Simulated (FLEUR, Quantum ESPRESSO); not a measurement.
# One structure in several programs: TbCuSi (P6_3/mmc, 6 atoms in the cell)

Self-consistent single point.

```yaml
crystal:
  lattice:
    - [4.12037, 0.00000, 0.00000]
    - [-2.06019, 3.56834, 0.00000]
    - [0.00000, 0.00000, 7.59914]
  atoms:
    - { symbol: Tb, position: [0.00000, 0.00000, 0.00000], spin: 6.0 }
    - { symbol: Tb, position: [0.00000, 0.00000, 0.50000], spin: 6.0 }
    - { symbol: Si, position: [0.66667, 0.33333, 0.25000] }
    - { symbol: Si, position: [0.33333, 0.66667, 0.75000] }
    - { symbol: Cu, position: [0.33333, 0.66667, 0.25000] }
    - { symbol: Cu, position: [0.66667, 0.33333, 0.75000] }
```
(The spins are starting values, not results. FLEUR started from 5 μB on each Tb instead of 6.)

All programs got the same cell, k-point mesh and kind of occupations (in Quantum ESPRESSO's words: occupations = smearing; smearing = gaussian; degauss = 0.0036749 Ry; nspin = 2; K_POINTS = automatic 6 6 3 0 0 0); potentials, basis and cutoffs are each program's usual ones.

```csv
code,model,size of the net moment (μB/atom),cutoff
Quantum ESPRESSO,"PBEsol, SSSP 1.1.2 efficiency (PBE) pseudopotentials",2.01,50 Ry
FLEUR,"PBEsol, all-electron FLAPW (FLEUR), scalar-relativistic valence",2.00,Kmax 4 1/bohr
```

The spread over the programs that give each value: size of the net moment within 0.01 μB/atom.

The starting cell comes from a database of computed structures (which also holds hypothetical and non-ambient phases and stackings), without a prior relaxation at this level. On Quantum ESPRESSO's run: Spin-orbit coupling is off. The magnetic order is the one reached from the typed start; others were not searched systematically. With U or open f shells several self-consistent states can exist. The f electrons are in the valence without U or exact exchange, which can misplace them near the Fermi level. Spin-orbit terms, which matter for f shells, are left out. With a pressure of about -4 GPa the cell is away from its equilibrium volume at this level.

Problem. Why do the programs differ, and what cannot be compared?

Solution. Differences of this kind can come from the potentials, where these differ, and from what each basis and cutoff leave unconverged. The valence holds different numbers of electrons (Quantum ESPRESSO 84, FLEUR 68). The zero of total energies and Fermi levels follows the potentials and each program's conventions, so they are not compared here. FLEUR treats all electrons, but the usual bases taken here (sphere radii, linearisation, local orbitals, empty states) were not tested for convergence, so the values are no reference for the others. Site moments depend on each program's spheres or projections; the total moment of the cell does not.

Left out of this page: unnamed code (with a known weakness of the program); Elk (stopped by limits of time or memory).
